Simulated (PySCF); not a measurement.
PySCF 2.14.0, HF/cc-pvtz, df: B(Et)(OH)(NH2) (CCB(N)O), 13 atoms. The geometry is a generated start, not checked to be a minimum at this level.

```
Property                      Result
-------------------  ---------------
task                          energy
method                            hf
basis                        cc-pvtz
two-electron scheme  density fitting
mf.init_guess        minao (default)
mf.DIIS              CDIIS (default)
mf.diis_space            8 (default)
mf.conv_tol          1e-09 (default)
basis functions                  262
```

On 4 threads, 1 BLAS thread. Build: conda-forge: OpenMP (GNU), OpenBLAS with its own threads, libcint, Libxc. Each setting ran once; only counts and results are compared.

Values of mol.max_memory tried: 8000 MB, 4000 MB, 2000 MB, 1000 MB, 500 MB, 300 MB, 200 MB.

Q: Which of these memory settings still run, and by which path?

A: It runs down to 200 MB, the lowest tried, with the same result. At 8000 MB: fitted integrals in memory. From 300 MB down: fitted integrals in a file.

```tsv
mol.max_memory	path	peak memory
8000 MB	fitted integrals in memory	0.45 GiB
4000 MB	fitted integrals in memory	0.45 GiB
2000 MB	fitted integrals in memory	0.45 GiB
1000 MB	fitted integrals in memory	0.45 GiB
500 MB	fitted integrals in memory	0.34 GiB
300 MB	fitted integrals in a file	0.20 GiB
200 MB	fitted integrals in a file	0.17 GiB
```

Peak memory is the kernel's count for the largest process, libraries included and scratch files not.
